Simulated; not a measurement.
Consider MoSi2 (space group I4/mmm, No. 139).

```xyz
3
Lattice="-1.6011 1.6011 3.9097 1.6011 -1.6011 3.9097 1.6011 1.6011 -3.9097" Properties=species:S:1:pos:R:3 pbc="T T T"
Mo     0.0000     0.0000     0.0000
Si     0.0000     0.0000     2.6219
Si     0.0000     0.0000     5.1976
```

The values are results of r2SCAN (PAW; 500 eV plane waves; spin-orbit coupling left out), earlier PAW set, not measurements.

Base values:

- Pressure = 0.0 GPa
- Band gap = zero

The change: the cell is scaled by 1.0101 in all directions; the atoms relax in the strained cell.

### Question
What happens to the energy relative to the base?

### Answer
The energy grows by 8.1 meV/atom.

### Question
Predict the new pressure.

### Answer
The pressure (mean of the normal stresses, compression positive) goes from zero to -6.2 GPa.

### Question
How does this affect the band gap?

### Answer
The band gap stays zero.

Both cells were solved on a 14×14×14 k-mesh. Stability against distortions was not tested. All final runs are without spin polarisation.
